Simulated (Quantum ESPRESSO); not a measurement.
# A series of runs on MnSi (P2_13, 8 atoms in the cell)

```yaml
crystal:
  lattice:
    - [4.55151, 0.00000, 0.00000]
    - [0.00000, 4.55151, 0.00000]
    - [0.00000, 0.00000, 4.55151]
  atoms:
    - { symbol: Mn, position: [0.36354, 0.13646, 0.86354], spin: 4.0 }
    - { symbol: Mn, position: [0.13646, 0.86354, 0.36354], spin: 4.0 }
    - { symbol: Mn, position: [0.86354, 0.36354, 0.13646], spin: 4.0 }
    - { symbol: Mn, position: [0.63646, 0.63646, 0.63646], spin: 4.0 }
    - { symbol: Si, position: [0.65422, 0.84578, 0.15422] }
    - { symbol: Si, position: [0.84578, 0.15422, 0.65422] }
    - { symbol: Si, position: [0.15422, 0.65422, 0.84578] }
    - { symbol: Si, position: [0.34578, 0.34578, 0.34578] }
```
(The spins are starting values, not results.)

Base run A: LDA (PZ), GBRV 1.5 ultrasoft (LDA) pseudopotentials in Quantum ESPRESSO 7.5, self-consistent single point.

Its settings: ecutwfc = 50 Ry; ecutrho = 400 Ry; occupations = smearing; smearing = marzari-vanderbilt; degauss = 0.0147 Ry; nspin = 2; potentials = {Mn: mn_lda_v1.5.uspp.F.UPF, Si: si_lda_v1.uspp.F.UPF}; K_POINTS = automatic 4 4 4 1 1 1; conv_thr = 1e-10 Ry; mixing_beta = 0.3.

The starting cell comes from a database of computed structures (which also holds hypothetical and non-ambient phases and stackings), without a prior relaxation at this level. Its lattice was rescaled by a random factor within 2.5 % of one. The moments shrank to a small part of their start, a low-spin state that need not be the lowest. In the base run, with a pressure of about -16 GPa the cell is away from its equilibrium volume at this level. Without a gap this mesh is coarse (it stands for a supercell whose shortest vector is 18 Å).

ΔF is the free energy per atom less that of run A. The values under TS are the smearing term −TS, as it is added to the energy; with Marzari-Vanderbilt smearing it can take either sign. 

Run A gave: pressure (GPa) -16.48; largest force (eV/Å) 0.188; size of the net moment (μB/atom) 0.43; TS (meV/atom) -2.6; k-points 4.

Runs:
- B: degauss, K_POINTS = 0.002205 Ry, automatic 3 3 3 1 1 1
- C: degauss, K_POINTS = 0.0073499 Ry, automatic 3 3 3 1 1 1
- D: degauss, K_POINTS = 0.02205 Ry, automatic 3 3 3 1 1 1
- E: degauss, K_POINTS = 0.002205 Ry, automatic 4 4 4 1 1 1
- F: degauss, K_POINTS = 0.0073499 Ry, automatic 4 4 4 1 1 1
- G: degauss, K_POINTS = 0.02205 Ry, automatic 4 4 4 1 1 1
- H: degauss, K_POINTS = 0.002205 Ry, automatic 5 5 5 1 1 1
- I: degauss, K_POINTS = 0.0073499 Ry, automatic 5 5 5 1 1 1
- J: degauss, K_POINTS = 0.02205 Ry, automatic 5 5 5 1 1 1
- K: degauss, K_POINTS = 0.002205 Ry, automatic 6 6 6 1 1 1
- L: degauss, K_POINTS = 0.0073499 Ry, automatic 6 6 6 1 1 1
- M: degauss, K_POINTS = 0.02205 Ry, automatic 6 6 6 1 1 1

Task: What does run H change against A?

Result: The free energy hardly moves (within 1 meV/atom), the pressure goes from -16.48 to -16.19 GPa, the largest force hardly changes (0.188 to 0.187 eV/Å) and the size of the net moment hardly changes (0.43 to 0.46 μB/atom).

Task: What does run L change against A?

Result: The free energy falls by 2.4 meV/atom, the pressure goes from -16.48 to -16.12 GPa, the largest force goes from 0.188 to 0.194 eV/Å and the size of the net moment goes from 0.43 to 0.47 μB/atom.

```json
[
 {"run": "A", "ΔF (meV/atom)": "0.00", "pressure (GPa)": "-16.48", "largest force (eV/Å)": "0.188", "size of the net moment (μB/atom)": "0.43", "TS (meV/atom)": "-2.6", "k-points": "4"},
 {"run": "B", "ΔF (meV/atom)": "-7.5", "pressure (GPa)": "-15.95", "largest force (eV/Å)": "0.197", "size of the net moment (μB/atom)": "0.50", "TS (meV/atom)": "-0.1", "k-points": "4"},
 {"run": "C", "ΔF (meV/atom)": "-7.5", "pressure (GPa)": "-16.11", "largest force (eV/Å)": "0.201", "size of the net moment (μB/atom)": "0.48", "TS (meV/atom)": "-0.1", "k-points": "4"},
 {"run": "D", "ΔF (meV/atom)": "0.07", "pressure (GPa)": "-16.38", "largest force (eV/Å)": "0.176", "size of the net moment (μB/atom)": "0.47", "TS (meV/atom)": "-12.7", "k-points": "4"},
 {"run": "E", "ΔF (meV/atom)": "-1.96", "pressure (GPa)": "-16.98", "largest force (eV/Å)": "0.184", "size of the net moment (μB/atom)": "0.38", "TS (meV/atom)": "0.3", "k-points": "4"},
 {"run": "F", "ΔF (meV/atom)": "-1.61", "pressure (GPa)": "-16.81", "largest force (eV/Å)": "0.193", "size of the net moment (μB/atom)": "0.40", "TS (meV/atom)": "-1.8", "k-points": "4"},
 {"run": "G", "ΔF (meV/atom)": "1.27", "pressure (GPa)": "-16.28", "largest force (eV/Å)": "0.177", "size of the net moment (μB/atom)": "0.46", "TS (meV/atom)": "-3.9", "k-points": "4"},
 {"run": "H", "ΔF (meV/atom)": "0.50", "pressure (GPa)": "-16.19", "largest force (eV/Å)": "0.187", "size of the net moment (μB/atom)": "0.46", "TS (meV/atom)": "0.0", "k-points": "11"},
 {"run": "I", "ΔF (meV/atom)": "0.27", "pressure (GPa)": "-16.08", "largest force (eV/Å)": "0.186", "size of the net moment (μB/atom)": "0.47", "TS (meV/atom)": "0.8", "k-points": "11"},
 {"run": "J", "ΔF (meV/atom)": "1.14", "pressure (GPa)": "-16.13", "largest force (eV/Å)": "0.177", "size of the net moment (μB/atom)": "0.47", "TS (meV/atom)": "-3.8", "k-points": "11"},
 {"run": "K", "ΔF (meV/atom)": "-2.6", "pressure (GPa)": "-15.88", "largest force (eV/Å)": "0.188", "size of the net moment (μB/atom)": "0.49", "TS (meV/atom)": "0.0", "k-points": "11"},
 {"run": "L", "ΔF (meV/atom)": "-2.4", "pressure (GPa)": "-16.12", "largest force (eV/Å)": "0.194", "size of the net moment (μB/atom)": "0.47", "TS (meV/atom)": "-0.4", "k-points": "11"},
 {"run": "M", "ΔF (meV/atom)": "0.61", "pressure (GPa)": "-16.21", "largest force (eV/Å)": "0.181", "size of the net moment (μB/atom)": "0.47", "TS (meV/atom)": "-5.1", "k-points": "11"}
]
```
